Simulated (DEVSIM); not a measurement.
Device: Ti/Ta2O5/p-In0.53Ga0.47As capacitor, at 400 K.

| layer (left to right) | material | thickness (nm) | Na (cm⁻³) |
|---|---|---|---|
| 1 | Ta2O5 | 7.30 | - |
| 2 | In0.53Ga0.47As | 5200 | 1.2e16 |

Metal gate on the left, work function 4.33 eV. Fixed charge at the semiconductor interface 2.4e10 cm⁻² (in units of +e); no interface traps.

Constants are typed, rounded textbook-type inputs, not results; the design itself was drawn at random and stands for no fabricated device. Values at 300 K; Nc and Nv go as T^1.5, mobilities as T to minus their exponent, the gap by Varshni's rule with the affinity fixed.

```csv
parameter,Ta2O5,In0.53Ga0.47As
gap (eV),4.4,0.74
affinity (eV),3.3,4.51
permittivity,24,13.9
Nc (cm⁻³),-,2.1e17
Nv (cm⁻³),-,7.7e18
Varshni α (eV/K),-,0.00035
Varshni β (K),-,190
```

Simulated with DEVSIM: 1D Poisson equation in equilibrium, Boltzmann statistics, complete ionisation; no quantum confinement or tunnelling. Metal contacts follow the ideal Schottky-Mott rule: no Fermi-level pinning, no interface dipoles.

Question: Give the band bending (positive: bands bend down) and minority sheet density.

Answer: 
```json
[
 {"Vg (V)": "-1", "ψs (V)": "-0.228", "minority carriers (cm⁻²)": "1.9e8"},
 {"Vg (V)": "-0.85", "ψs (V)": "-0.156", "minority carriers (cm⁻²)": "1.9e8"},
 {"Vg (V)": "-0.7", "ψs (V)": "-0.042", "minority carriers (cm⁻²)": "1.9e8"},
 {"Vg (V)": "-0.55", "ψs (V)": "0.097", "minority carriers (cm⁻²)": "2.1e8"},
 {"Vg (V)": "-0.4", "ψs (V)": "0.242", "minority carriers (cm⁻²)": "8.1e8"},
 {"Vg (V)": "-0.25", "ψs (V)": "0.387", "minority carriers (cm⁻²)": "2.9e10"}
]
```
